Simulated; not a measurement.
The reference is SnS$_{2}$ in the CdI2 type structure (space group P-3m1, No. 164; a = 3.661 Å, c = 5.964 Å; layered, stacked along the Cartesian z axis). Axes: x lies along a and z along c of the hexagonal cell.

Structures relaxed with r2SCAN+rVV10 (PAW, spin-orbit coupling left out).

Base:

Simulated powder pattern, Mo Kα, λ = 0.71073 Å (kinematic, ideal powder, no thermal factors, no anomalous dispersion; the 8 strongest lines at most, above 2 %, up to 2θ = 40°):

```csv
2θ (°),I/Imax (%),hkl
6.83,84,(001)
12.87,28,(100)
14.59,100,(011)
18.83,67,(012)
22.39,30,(110)
23.43,23,(111)
24.36,25,(103)
29.41,18,(202)
```

Now apply this change: biaxial strain −3.86 %, plane normal [001], relaxed out of plane (Cartesian); in-plane vectors clamped, the third vector and the atoms free.

After the change:

Simulated powder pattern, Mo Kα, λ = 0.71073 Å (kinematic, ideal powder, no thermal factors, no anomalous dispersion; the 8 strongest lines at most, above 2 %, up to 2θ = 40°):

```
2θ (°)  I/Imax (%)    hkl
------  ----------  -----
6.64            95  (001)
13.39           28  (100)
14.96          100  (011)
18.93           71  (012)
23.30           28  (110)
24.17           27  (103)
24.26           22  (111)
30.19           18  (202)
```

The indices refer to the base's conventional cell; one index is shown for lines that coincide.

Stability against distortions was not tested.
